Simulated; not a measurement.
Reference: InP (F-43m), PBE with spin-orbit coupling, rigid bands (plane waves, PAW); axes and stresses refer to this cell.

```
CELL_PARAMETERS angstrom
      0.00000     2.93899     2.93899
      2.93899     0.00000     2.93899
      2.93899     2.93899     0.00000
ATOMIC_POSITIONS crystal
  In 0.00000 0.00000 0.00000
  P  0.25000 0.25000 0.25000
```

* **hole conductivity mass**: 0.57 mₑ
* **Seebeck coefficient, p-type 1e19 cm⁻³**: 320 μV/K
* **band gap**: 0.64 eV

| Change | hole conductivity mass | Seebeck coefficient, p-type 1e19 cm⁻³ | band gap |
|---|---|---|---|
| biaxial stress in (110) of -2 GPa (compression positive) | [?] | 242 μV/K | 0.43 eV |
| biaxial stress in (110) of 2 GPa (compression positive) | 0.47 mₑ | 279 μV/K | 0.67 eV |
| biaxial stress in (111) of 2 GPa (compression positive) | 0.47 mₑ | [?] | 0.68 eV |
| uniaxial stress along [110] of -7 GPa (compression positive) | 0.39 mₑ | 236 μV/K | 0.28 eV |
| uniaxial stress along [110] of 3 GPa (compression positive) | [?] | 223 μV/K | 0.54 eV |
| uniaxial stress along [111] of -5 GPa (compression positive) | 0.46 mₑ | 287 μV/K | [?] |

Task: Complete the blanks.

Result: 
- biaxial stress in (110) of -2 GPa (compression positive), hole conductivity mass: 0.30 mₑ
- biaxial stress in (111) of 2 GPa (compression positive), Seebeck coefficient, p-type 1e19 cm⁻³: 288 μV/K
- uniaxial stress along [110] of 3 GPa (compression positive), hole conductivity mass: 0.26 mₑ
- uniaxial stress along [111] of -5 GPa (compression positive), band gap: 0.30 eV

Masses are for dilute carriers at 300 K, harmonic means over directions unless an axis is named. Seebeck coefficients are for the stated density at 300 K, with one relaxation time for all states and whether or not that doping can be reached. Stresses and pressures are the targets of the relaxation.  The structure type is held under load, also where the real crystal would transform.
